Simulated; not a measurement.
The parent structure is Ba in the bcc (W type) structure (space group Im-3m, No. 229; relaxed with 0.1 eV smearing).

```
CELL_PARAMETERS angstrom
     -2.44095     2.44095     2.44095
      2.44095    -2.44095     2.44095
      2.44095     2.44095    -2.44095
ATOMIC_POSITIONS crystal
  Ba 0.00000 0.00000 0.00000
```

Cartesian axes are those of the cell as printed.

All numbers come from PBEsol, no SOC.

For the base:

Shortest interatomic distance: 4.228 Å

It is then changed as follows: biaxial strain +0.50 %, plane normal [001], relaxed out of plane (Cartesian); in-plane vectors clamped, the third vector and the atoms free.

Task: Estimate the effect on the in-plane stress, energy relative to the base and shortest interatomic distance.

Result: The mean in-plane stress (compression positive) comes out as -0.05 GPa; the energy is nearly the same; the shortest interatomic distance goes up by 0.007 Å (4.228 Å → 4.235 Å).

Whether these cells are dynamically stable was not tested.
